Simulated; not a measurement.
## (BeS)11/(ZnO)4 zinc blende (111) superlattice on BeS (ZnO held in this type, which need not be the stable form)

A (111) superlattice of 11 double layers of BeS and 4 of ZnO (both in the zinc blende type), in-plane lattice that of BeS; the cell holds Be11S11Zn4O4 (ZnO held in this type, which need not be the stable form).

The numbers are results of PBE (plane waves to 420 eV, PAW), not measurements. No spin–orbit coupling; PBE gaps are too small against experiment. Its k-point mesh 9×9×1, Fermi–Dirac width 0.01 eV.

| Quantity | Result |
|---|---|
| period | 41.38 Å |
| in-plane lattice vector | 3.448 Å |
| strain of bulk ZnO held on this lattice, in plane and along the normal | +5.58 %, then -4.06 % |
| PBE gap of the superlattice over the mesh and listed points off it | under 0.05 eV, a closing that PBE's small gaps can cause; charge can then pass between the layers and alter both slopes below, which needn't be those of a superlattice with an open gap |
| slope of the mean potential energy in BeS | -0.2 MV/cm × e |
| slope of the mean potential energy in ZnO | +6.3 MV/cm × e |

```xyz
30
Lattice="3.4479 0.0000 0.0000 -1.7239 2.9860 0.0000 0.0000 0.0000 41.3802" Properties=species:S:1:pos:R:3 pbc="T T T"
Be     0.0000     0.0000    -0.0166
S      0.0000     0.0000     2.0675
Be     0.0000     1.9906     2.7650
S      0.0000     1.9906     4.8770
Be     1.7239     0.9953     5.5804
S      1.7239     0.9953     7.6920
Be     0.0000     0.0000     8.3954
S      0.0000     0.0000    10.5070
Be     0.0000     1.9906    11.2105
S      0.0000     1.9906    13.3221
Be     1.7239     0.9953    14.0256
S      1.7239     0.9953    16.1372
Be     0.0000     0.0000    16.8408
S      0.0000     0.0000    18.9523
Be     0.0000     1.9906    19.6560
S      0.0000     1.9906    21.7675
Be     1.7239     0.9953    22.4712
S      1.7239     0.9953    24.5827
Be     0.0000     0.0000    25.2864
S      0.0000     0.0000    27.3989
Be     0.0000     1.9906    28.0973
S      0.0000     1.9906    30.1970
Zn     1.7239     0.9953    31.2489
O      1.7239     0.9953    33.2264
Zn     0.0000     0.0000    33.8091
O      0.0000     0.0000    35.7972
Zn     0.0000     1.9906    36.3740
O      0.0000     1.9906    38.3667
Zn     1.7239     0.9953    38.9436
O      1.7239     0.9953    40.9443
```
